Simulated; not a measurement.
Start of a relaxation of MoTe2 on HfS2 (HfS2 octahedral (1T); MoTe2 trigonal-prismatic (1H); facing atoms over hollows or bridges; layers strained to one cell):

```yaml
crystal:
  lattice:
    - [3.61773, 0.00000, 0.00000]
    - [-1.80887, 3.13305, 0.00000]
    - [0.00000, 0.00000, 27.62000]
  atoms:
    - { symbol: S, position: [0.66667, 0.33333, 0.32585] }
    - { symbol: Hf, position: [0.00000, 0.00000, 0.37835] }
    - { symbol: S, position: [0.33333, 0.66667, 0.43085] }
    - { symbol: Te, position: [0.66667, 0.33333, 0.54308] }
    - { symbol: Mo, position: [0.00000, 0.00000, 0.60862] }
    - { symbol: Te, position: [0.66667, 0.33333, 0.67415] }
```

Method: PBE+D3(BJ) (plane waves to 420 eV, PAW). Scalar-relativistic, without spin–orbit coupling; the runs are not spin-polarised. Its k-point mesh 9×9×1, Fermi–Dirac width 0.01 eV. A dipole correction is on.

Held fixed: the whole cell; free forces relaxed under 0.012 eV/Å.

What does it relax into, and how much energy is released?

The energy falls by 0.019 eV, and the end has space group P3m1, which the start had and the run cannot lower; the largest move of an atom within the cell is 0.085 Å (Te6).

```yaml
crystal:
  lattice:
    - [3.61773, 0.00000, 0.00000]
    - [-1.80887, 3.13305, 0.00000]
    - [0.00000, 0.00000, 27.62000]
  atoms:
    - { symbol: S, position: [0.66667, 0.33333, 0.32742] }
    - { symbol: Hf, position: [0.00000, 0.00000, 0.38005] }
    - { symbol: S, position: [0.33333, 0.66667, 0.43288] }
    - { symbol: Te, position: [0.66667, 0.33333, 0.54270] }
    - { symbol: Mo, position: [0.00000, 0.00000, 0.60677] }
    - { symbol: Te, position: [0.66667, 0.33333, 0.67108] }
```
